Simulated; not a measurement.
**Carrier properties of GaAs under load (space group P6_3mc)**

```
CELL_PARAMETERS angstrom
      4.01805     0.00000     0.00000
     -2.00902     3.47973     0.00000
      0.00000     0.00000     6.55638
ATOMIC_POSITIONS crystal
  Ga 0.33333 0.66667 0.99981
  Ga 0.66667 0.33333 0.49981
  As 0.33333 0.66667 0.37519
  As 0.66667 0.33333 0.87519
```

Calculation: r2SCAN with spin-orbit coupling, rigid bands (plane waves, PAW). Condition of this run: biaxial stress in the c plane of -1.2 GPa (compression positive) (the target of the relaxation). Cell: cell and atoms relaxed with PBEsol, then loaded as said.

```yaml
band_gap: 0.84 eV
electron conductivity mass (300 K, dilute): 0.095 (x), 0.095 (y), 0.25 (z) mₑ
hole conductivity mass (300 K, dilute): 0.41 (x), 0.41 (y), 0.77 (z) mₑ
effective density of states N_c (300 K): 1.9e18 cm⁻³
effective density of states N_v (300 K): 6.7e18 cm⁻³
density_of_states_mass_electrons: 0.178 mₑ
density_of_states_mass_holes: 0.42 mₑ
Seebeck coefficient, n-type 1e19 cm⁻³, 300 K: -130 μV/K
Seebeck coefficient, p-type 1e19 cm⁻³, 300 K: 229 μV/K
```

Rigid bands; masses and Seebeck coefficients take one relaxation time τ for all states and one kind of carrier; polarons and phonon drag are left out. Geometry: cell and atoms relaxed with PBEsol.
